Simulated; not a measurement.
**Mg on the 1x1 (100) surface of rock-salt TiN (cut with top plane N + Ti), one in a 2x1 cell, started at the site 'top Ti'**

Host crystal: rock-salt TiN, a metal or without a clear band gap (PBE).

All values below come from PBE (plane waves to 420 eV, PAW).

Slab: 17 atoms, 6.5 Å thick at the start under the adsorbate (thin: gaps and levels are the slab's own); k 5x10x1, smearing 0.1 eV, dipole-corrected; 8 atoms held, the rest relaxed; start symmetry kept, larger cells not searched; no spin, no spin-orbit, no U, no dispersion correction. At the end it is bonded to Ti. In PBE this state lies 0.70 eV over the lowest of the starts that converged ('top N').

* **adsorption energy against an atom of hcp Mg**: 1.01 eV
* **work function of the top face**: 3.13 eV
* **change of the work function**: 0.31 eV
* **change of the step from the bottom to the top vacuum level, against the clean slab**: 0.29 eV
* **energy released by relaxation**: 0.017 eV
* **height of the binding atom over the mean of the host atoms within 0.3 Å of the top one**: 3.155 Å
* **nearest host atoms of the binding atom**: Ti at 3.21 Å, N at 3.75 Å, N at 3.75 Å
* **largest move of a host atom**: 0.03 Å
* **cost**: about 4 core-minutes (a rough figure)

A negative adsorption energy means that the adsorbate is more stable on the surface than in its reference.
